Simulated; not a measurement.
Calculation: PBE with D3(BJ) dispersion (plane waves to 420 eV, PAW).

Electrostatic potential energy of an electron, averaged over planes parallel to the surface, in eV from the Fermi level, for H2S on the 1x1 (111) surface of fcc Pt, one in a 2x2 cell, started at the site 'hollow Pt-Pt-Pt over Pt at depth 4.6 Å':

(z (Å), V (eV)): (5.20, 5.68); (5.49, 5.68); (5.78, 5.68); (6.07, 5.68); (6.36, 5.67); (6.64, 5.66); (6.93, 5.64); (7.22, 5.58); (7.51, 5.46); (7.80, 5.18); (8.09, 4.54); (8.38, 3.05); (8.67, -0.71); (8.96, -9.45); (9.24, -18.81); (9.53, -23.27); (9.82, -20.44); (10.11, -11.96); (10.40, -2.97); (10.69, 0.24); (10.98, -2.13); (11.27, -10.52); (11.56, -19.50); (11.84, -23.57); (12.13, -20.54); (12.42, -12.09); (12.71, -3.32); (13.00, -0.49); (13.29, -3.82); (13.58, -12.77); (13.87, -20.95); (14.16, -23.49); (14.44, -19.06); (14.73, -9.98); (15.02, -2.06); (15.31, -0.29); (15.60, -4.25); (15.89, -13.31); (16.18, -21.22); (16.47, -23.31); (16.76, -18.40); (17.04, -9.19); (17.33, -1.52); (17.62, 0.28); (17.91, -0.67); (18.20, -1.01); (18.49, -0.45); (18.78, 1.31); (19.07, 3.14); (19.36, 4.03); (19.64, 4.37); (19.93, 4.50); (20.22, 4.56); (20.51, 4.58); (20.80, 4.59); (21.09, 4.59); (21.38, 4.59); (21.67, 4.59); (21.96, 4.59); (22.24, 4.59); (22.53, 4.59); (22.82, 4.59)

Set-up: 19 atoms, 6.9 Å thick at the start under the adsorbate (thin: gaps and levels are the slab's own); mesh 6x6x1; 0.1 eV smearing; dipole correction on; 8 atoms held, the rest relaxed; no symmetry held; no spin, no spin-orbit, no U. At the end the molecule has split into SH, its S bonded to 2 Pt, and an H atom on top of a third Pt; the potential is that of this split state. In D3-corrected PBE this state is, or lies within 0.03 eV of, the lowest of the starts that converged.

Q: The surface cell has an area of 27.30 Å². What dipole along the normal does the step between the two vacuum levels imply?

A: the top vacuum level lies 1.09 eV below the bottom one; p = −ε₀ A ΔV (ε₀ = 0.005526 e/(V·Å)) gives 0.16 e·Å a cell.
